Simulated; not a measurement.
Spinel HgCr2O4, treated with r²SCAN (PAW).

Numerical settings: plane-wave cutoff 560 eV, 8×8×8 k mesh, Fermi–Dirac smearing 0.01 eV, spin-polarised with parallel moments, scalar-relativistic PAW data made under PBE.

Properties against volume:

```csv
V (Å³/atom),P (GPa),direct gap at Γ (eV),smallest gap on the k mesh (eV)
11.241,8.11,1.219,0.801
11.475,3.82,1.199,0.782
11.709,-0.01,1.176,0.761
11.943,-3.44,1.154,0.741
12.178,-6.51,1.129,0.719
```

The fundamental gap (0.76 eV at the equilibrium volume, with added k points) lies elsewhere than Γ–Γ.

Note: the magnetic order was assumed, not searched for or taken from measurement; without U or exact exchange, gaps and moments of open d shells tend to come out too small.

Spin–orbit coupling is not included.
